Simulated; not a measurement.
# ZnF2, pressure series

Start from ZnF2 in the rutile structure (space group P4_2/mnm, No. 136).

```
CELL_PARAMETERS angstrom
      4.80114     0.00000     0.00000
      0.00000     4.80114     0.00000
      0.00000     0.00000     3.17490
ATOMIC_POSITIONS crystal
  Zn 0.00000 0.00000 0.00000
  Zn 0.50000 0.50000 0.50000
  F  0.30440 0.30440 0.00000
  F  0.80440 0.19560 0.50000
  F  0.19560 0.80440 0.50000
  F  0.69560 0.69560 0.00000
```

Cell and atoms are relaxed at each pressure.

Computed with PBE, no spin-orbit coupling.

```tsv
change	band gap	lattice parameter a	width of the top valence band
base	3.52 eV	4.801 Å	1.09 eV
pressure −2 GPa	3.49 eV	4.851 Å	1.02 eV
pressure −1 GPa	3.51 eV	4.824 Å	1.05 eV
pressure 0.9 GPa	3.53 eV	4.782 Å	1.12 eV
pressure 2.1 GPa	3.53 eV	4.758 Å	1.17 eV
pressure 4.5 GPa	3.54 eV	4.715 Å	1.25 eV
pressure 9 GPa	3.58 eV	4.648 Å	1.33 eV
pressure 15 GPa	3.63 eV	4.574 Å	1.37 eV
pressure 22.5 GPa	3.70 eV	4.495 Å	1.41 eV
pressure 30 GPa	3.76 eV	4.428 Å	1.44 eV
```

Load acts through the strain it causes; cell and atoms are relaxed under it. Whether these cells are dynamically stable was not tested. Competing high-pressure phases were not computed.
